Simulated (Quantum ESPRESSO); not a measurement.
## Input and output of a self-consistent single point for a (001) slab of GaSb (cut from a parent of space group no. 216; 8 atoms in the cell) (Quantum ESPRESSO)

Method: PBE, PseudoDojo standard norm-conserving (PBE) pseudopotentials (plane waves; Quantum ESPRESSO).

Input:

```fortran
&CONTROL
 calculation = 'scf'
 prefix = 'scf'
 outdir = './tmp'
 pseudo_dir = './'
 verbosity = 'high'
 tprnfor = .true.
 tstress = .true.
/
&SYSTEM
 ibrav = 0
 nat = 8
 ntyp = 2
 ecutwfc = 80
 occupations = 'smearing'
 smearing = 'gauss'
 degauss = 0.019992
/
&ELECTRONS
 conv_thr = 1.0d-9
 mixing_beta = 0.5
 mixing_mode = 'local-TF'
/
ATOMIC_SPECIES
Ga    69.7230  Ga.upf
Sb   121.7600  Sb.upf
ATOMIC_POSITIONS {angstrom}
Ga    0.000000000    0.000000000   10.603004833
Ga    2.221256500    2.221256500    7.534305804
Ga    0.000000000    0.000000000   16.740198230
Ga    2.221256500    2.221256500   13.671590162
Sb    0.000000000    2.221256500    6.000001770
Sb    2.221256500    0.000000000    9.068700799
Sb    0.000000000    2.221256500   12.137308868
Sb    2.221256500    0.000000000   15.205894196
K_POINTS {automatic}
6 6 1  0 0 0
CELL_PARAMETERS {angstrom}
   4.442513000     0.000000000     0.000000000
  -4.442513000     4.442513000     0.000000000
   0.000000000     0.000000000    22.740200000
```

Log, with long lists cut:

```
     Message from routine setup:
     using ibrav=0 with symmetry is DISCOURAGED, use correct ibrav instead
     G-vector sticks info
     --------------------
     sticks:   dense  smooth     PW     G-vecs:    dense   smooth      PW
     Sum        1789    1789    505               292801   292801   43481

     bravais-lattice index     =            0
     lattice parameter (alat)  =       8.3951  a.u.
     unit-cell volume          =    3028.6445 (a.u.)^3
     number of atoms/cell      =            8
     number of atomic types    =            2
     number of electrons       =       112.00
     number of Kohn-Sham states=           67
     kinetic-energy cutoff     =      80.0000  Ry
     charge density cutoff     =     320.0000  Ry
     scf convergence threshold =      1.0E-09
     mixing beta               =       0.5000
     number of iterations used =            8  local-TF  mixing
     Exchange-correlation= PBE
                           (   1   4   3   4   0   0   0)

     crystal axes: (cart. coord. in units of alat)
               a(1) = (   1.000000   0.000000   0.000000 )
               a(2) = (  -1.000000   1.000000   0.000000 )
               a(3) = (   0.000000   0.000000   5.118769 )

     reciprocal axes: (cart. coord. in units 2 pi/alat)
               b(1) = (  1.000000  1.000000 -0.000000 )
               b(2) = (  0.000000  1.000000  0.000000 )
               b(3) = (  0.000000 -0.000000  0.195359 )

     ./Ga.upf
     Pseudo is Norm-conserving + core correction, Zval = 13.0
     Using radial grid of 1902 points,  6 beta functions with:

     ./Sb.upf
     Pseudo is Norm-conserving + core correction, Zval = 15.0
     Using radial grid of 1434 points,  8 beta functions with:

     atomic species   valence    mass     pseudopotential
     Ga               13.00    69.72300     Ga( 1.00)
     Sb               15.00   121.76000     Sb( 1.00)

      4 Sym. Ops. (no inversion) found

   [... lines left out ...]
         1        Ga     tau(   1) = (  0.0000000  0.0000000  0.4662670  )
         2        Ga     tau(   2) = (  1.0000000  0.5000000  0.3313210  )
         3        Ga     tau(   3) = (  0.0000000  0.0000000  0.7361500  )
         4        Ga     tau(   4) = (  1.0000000  0.5000000  0.6012080  )
         5        Sb     tau(   5) = (  0.5000000  0.5000000  0.2638500  )
         6        Sb     tau(   6) = (  0.5000000  0.0000000  0.3987960  )
         7        Sb     tau(   7) = (  0.5000000  0.5000000  0.5337380  )
         8        Sb     tau(   8) = (  0.5000000  0.0000000  0.6686790  )

     number of k points=    16  Gaussian smearing, width (Ry)=  0.0200
                       cart. coord. in units 2pi/alat
        k(    1) = (   0.0000000   0.0000000   0.0000000), wk =   0.0555556
        k(    2) = (   0.0000000   0.1666667   0.0000000), wk =   0.1111111
        k(    3) = (   0.0000000   0.3333333   0.0000000), wk =   0.1111111
   [... 13 lines left out ...]

     Dense  grid:   292801 G-vectors     FFT dimensions: (  48,  72, 250)

     Initial potential from superposition of free atoms

     starting charge     111.9871, renormalised to     112.0000

     negative rho (up, down):  9.988E-06 0.000E+00
     Self-consistent Calculation

     iteration #  1     ecut=    80.00 Ry     beta= 0.50
     Davidson diagonalization with overlap

---- Real-time Memory Report at c_bands before calling an iterative solver
           943 MiB given to the printing process from OS
           892 MiB allocation reported by mallinfo(arena+hblkhd)
------------------
     ethr =  1.00E-02,  avg # of iterations =  4.3

     Threshold (ethr) on eigenvalues was too large:
     Diagonalizing with lowered threshold

     Davidson diagonalization with overlap

---- Real-time Memory Report at c_bands before calling an iterative solver
          1066 MiB given to the printing process from OS
           905 MiB allocation reported by mallinfo(arena+hblkhd)
------------------
     ethr =  2.96E-04,  avg # of iterations =  2.4

     total energy              =   -1339.16625372 Ry
     estimated scf accuracy    <       0.34334731 Ry

     iteration #  2     ecut=    80.00 Ry     beta= 0.50
     Davidson diagonalization with overlap

   [... rest of iteration 2 and start of iteration 3 left out ...]
------------------
     ethr =  1.52E-04,  avg # of iterations =  4.5

     total energy              =   -1339.15356451 Ry
     estimated scf accuracy    <       0.00866916 Ry

   [... 10 blocks of this kind left out ...]

     iteration # 14     ecut=    80.00 Ry     beta= 0.50
     Davidson diagonalization with overlap

---- Real-time Memory Report at c_bands before calling an iterative solver
          1172 MiB given to the printing process from OS
          1052 MiB allocation reported by mallinfo(arena+hblkhd)
------------------
     ethr =  3.82E-12,  avg # of iterations =  2.1

     total energy              =   -1339.15441054 Ry
     estimated scf accuracy    <          1.0E-09 Ry

     iteration # 15     ecut=    80.00 Ry     beta= 0.50
     Davidson diagonalization with overlap

---- Real-time Memory Report at c_bands before calling an iterative solver
          1172 MiB given to the printing process from OS
          1052 MiB allocation reported by mallinfo(arena+hblkhd)
------------------
     ethr =  9.20E-13,  avg # of iterations =  2.6
     End of self-consistent calculation

          k = 0.0000 0.0000 0.0000 ( 36471 PWs)   bands (ev):

   -26.8963 -26.8938 -26.8818 -26.8789 -26.8731 -26.8721 -26.8687 -26.8505
   -26.8245 -26.8132 -26.7198 -26.7160 -26.7076 -26.6979 -26.6889 -26.4766
   -26.4517 -26.4234 -26.3546 -26.3448 -13.1319 -13.1141 -13.1050 -13.0869
   -13.0696 -13.0649 -13.0133 -13.0089 -12.9413 -12.9220 -12.9165 -12.8937
   -12.8845 -12.8642 -12.8527 -12.5519 -12.5452 -12.5120 -12.4976 -12.4788
    -8.9942  -8.4128  -7.6672  -6.6861  -4.1462  -2.7895  -1.2092  -0.3406
    -0.3237   0.2650   0.3212   0.4227   1.0025   1.1840   1.7722   2.2692
     2.8521   2.9087   3.1231   3.2988   3.5493   3.9532   4.2413   4.4886
     4.6614   5.2719   6.2104

     occupation numbers
     1.0000   1.0000   1.0000   1.0000   1.0000   1.0000   1.0000   1.0000
     1.0000   1.0000   1.0000   1.0000   1.0000   1.0000   1.0000   1.0000
     1.0000   1.0000   1.0000   1.0000   1.0000   1.0000   1.0000   1.0000
     1.0000   1.0000   1.0000   1.0000   1.0000   1.0000   1.0000   1.0000
     1.0000   1.0000   1.0000   1.0000   1.0000   1.0000   1.0000   1.0000
     1.0000   1.0000   1.0000   1.0000   1.0000   1.0000   1.0000   1.0000
     1.0000   1.0000   1.0000   1.0000   1.0000   0.9996   0.6144   0.0109
     0.0000   0.0000   0.0000   0.0000   0.0000   0.0000   0.0000   0.0000
     0.0000   0.0000   0.0000

          k = 0.0000 0.1667 0.0000 ( 36542 PWs)   bands (ev):

   -26.8963 -26.8936 -26.8819 -26.8793 -26.8724 -26.8714 -26.8688 -26.8505
   -26.8242 -26.8133 -26.7198 -26.7159 -26.7078 -26.6971 -26.6891 -26.4760
   -26.4518 -26.4235 -26.3546 -26.3448 -13.1322 -13.1146 -13.1047 -13.0865
   -13.0676 -13.0658 -13.0138 -13.0095 -12.9412 -12.9219 -12.9147 -12.8955
   -12.8843 -12.8638 -12.8535 -12.5565 -12.5403 -12.5118 -12.4975 -12.4797
    -8.8285  -8.2709  -7.5810  -6.7052  -4.0888  -2.9803  -1.8362  -0.8967
    -0.6318  -0.1934   0.2356   0.3773   1.0406   1.6066   1.7122   1.7155
     2.4295   3.0603   3.3074   3.6358   3.7771   4.3951   4.5700   4.9323
     5.3895   5.4849   6.1567

     occupation numbers
   [... lines left out ...]
     the Fermi energy is     1.8282 ev
!    total energy              =   -1339.15441054 Ry
   [... lines left out ...]

     The total energy is F=E-TS. E is the sum of the following terms:
     one-electron contribution =   -4112.20181625 Ry
     hartree contribution      =    2104.15952684 Ry
     xc contribution           =    -348.60448454 Ry
     ewald contribution        =    1017.50347461 Ry

     convergence has been achieved in  15 iterations

     Forces acting on atoms (cartesian axes, Ry/au):

     atom    1 type  1   force =     0.00000000   -0.00000000   -0.00473615
     atom    2 type  1   force =     0.00000000    0.00000000   -0.01027666
     atom    3 type  1   force =     0.00000000   -0.00000000    0.02015522
     atom    4 type  1   force =     0.00000000    0.00000000   -0.00707362
     atom    5 type  2   force =     0.00000000    0.00000000    0.00442655
     atom    6 type  2   force =     0.00000000    0.00000000    0.00683883
     atom    7 type  2   force =     0.00000000    0.00000000    0.00463751
     atom    8 type  2   force =     0.00000000   -0.00000000   -0.01397168

     Total force =     0.029451     Total SCF correction =     0.000045

          total   stress  (Ry/bohr**3)                   (kbar)     P=       -2.02
  -0.00002531   0.00000000   0.00000000           -3.72        0.00        0.00
   0.00000000  -0.00004139   0.00000000            0.00       -6.09        0.00
   0.00000000   0.00000000   0.00002547            0.00        0.00        3.75

   JOB DONE.
```

The run converged in 15 iterations.

The starting cell comes from a database of computed structures (which also holds hypothetical and non-ambient phases and stackings), without a prior relaxation at this level. The slab is cut from that crystal, and its faces are unrelaxed. Its lattice was rescaled in the plane by a random factor within 2.5 % of one. The two faces of this cut differ, and no dipole correction was used.

Cost on one core of a shared machine: roughly 30 min.
